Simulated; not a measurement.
Start from WSi2 (space group I4/mmm, No. 139; a = 3.2289 Å, c = 7.8697 Å; relaxed with 0.1 eV smearing). Axes: x, y, z lie along a, b, c of the conventional cell.

Method: PBE, no SOC.

Strains are applied to the cell and any free atomic positions relax.

One change was made to it. Results:

| quantity | base | after |
|---|---|---|
| energy relative to the base (free energy F) | 0 meV/atom | +1.7 meV/atom |
| shortest interatomic distance | 2.605 Å | 2.602 Å |

### Question
What was done to the base?
A) uniaxial strain ε_xx = −2.50 %
B) uniaxial strain ε_xx = +0.50 %
C) uniaxial strain ε_xx = +3.00 %
D) uniaxial strain ε_xx = +1.00 %
E) uniaxial strain ε_xx = −2.00 %

### Answer
D, uniaxial strain ε_xx = +1.00 %. For comparison, the energy relative to the base in the other runs: uniaxial strain ε_xx = +3.00 % gives +15 meV/atom; uniaxial strain ε_xx = −2.00 % gives +7.3 meV/atom; uniaxial strain ε_xx = −2.50 % gives +12 meV/atom; uniaxial strain ε_xx = +0.50 % gives +0.4 meV/atom.

Whether these cells are dynamically stable was not tested. All final runs are without spin polarisation.
